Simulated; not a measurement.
## A computed series for KNbO3: carrier doping

Start from KNbO3 (space group P4mm, No. 99; a = 3.993 Å, c = 4.223 Å).

Carriers are added at fixed cell with a uniform background; the Fermi–Dirac width is that of 300 K.

Calculations: Kohn–Sham DFT with the PBE functional, run with PAW and 420 eV plane waves, scalar-relativistic without spin-orbit coupling.

Notes on the quantities. Fermi level from band edge: Fermi level relative to the doped band's edge (positive inside the band; to 0.05 eV).

```csv
variant,gap between the host's bands,Fermi level from band edge
undoped,1.60 eV,–
electrons 2.0×10^21 cm⁻³,1.71 eV,+0.70 eV
electrons 3.0×10^21 cm⁻³,1.76 eV,+0.80 eV
electrons 7.0×10^21 cm⁻³,1.85 eV,+0.75 eV
electrons 1.0×10^22 cm⁻³,1.98 eV,+0.85 eV
holes 2.0×10^21 cm⁻³,1.75 eV,+0.20 eV
holes 3.0×10^21 cm⁻³,1.80 eV,+0.25 eV
holes 7.0×10^21 cm⁻³,1.94 eV,+0.30 eV
holes 1.0×10^22 cm⁻³,2.02 eV,+0.35 eV
```

Charged cell with a jellium background: band edges are those of the host's band count, energies are not comparable with the neutral cell, and many-body gap narrowing is missing. Stability against distortions was not tested. This is not the structure that KNbO3 has at room temperature and ambient pressure.
